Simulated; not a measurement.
Surface energy of the (100) surface of rock-salt PbTe in its 1x1 cell (cut with top plane Pb + Te, bottom plane Pb + Te), outermost plane spacing 3.29 Å in the ideal cut, worked from total energies, which count from the potentials' own zero.

The numbers are results of PBE (plane waves to 420 eV, PAW), not measurements.

Model: 6-atom slab, Pb3Te3, 6.6 Å thick at the start (thin: gaps and levels are the slab's own), 6x6x1 mesh, Fermi-Dirac 0.025 eV, dipole correction, all atoms relaxed; start symmetry kept, larger cells not searched; no spin, no spin-orbit, no U.

| quantity | value |
|---|---|
| slab, Pb3Te3 | -56661.0275 eV |
| bulk cell, PbTe, on the slab's in-plane mesh | -18887.1863 eV |
| area of one face | 21.590 Å² |

Problem. What surface energy follows, as the mean over the slab's two faces?

Solution. the slab holds N = 3 bulk cells, so E(slab) − N·E(bulk) = 0.531 eV. Divided by 2A = 43.18 Å² this is 12.3 meV/Å², and with 1 eV/Å² = 16.02 J/m², γ = 0.20 J/m².
